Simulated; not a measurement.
The parent structure is BN in the h-BN type structure (space group P6_3/mmc, No. 194; a = 2.500 Å, c = 6.412 Å).

Levels (PAW): PBEsol-D3(BJ) (420 eV, no spin-orbit coupling); r2SCAN (500 eV, no spin-orbit coupling).

Its gap is 4.08 eV with PBEsol-D3(BJ) and 4.75 eV with r2SCAN.

It is then changed as follows: every B is replaced by Bi, then cell and atoms are relaxed.

The layers close up on relaxing (a = 4.131 Å, c = 5.100 Å), so that each Bi has five N neighbours. This BiN is hypothetical and was held to the parent's symmetry.

With PBEsol-D3(BJ) the gap becomes 0.06 eV.

Q: If the r2SCAN correction stayed the same, what would the r2SCAN gap be, and what does the r2SCAN run give?

A: A rigid correction of +0.67 eV gives 0.73 eV. The r2SCAN run gives 0.11 eV, so the correction itself changes by -0.62 eV.

Higher levels are single points at the geometry relaxed with the first level. With Bi present, leaving out spin-orbit coupling can shift gaps and masses markedly. Swap products start from the parent's structure and symmetry; they can be hypothetical, and stability was not tested. A zero or small gap at this level can be the functional's error rather than a property of the material.
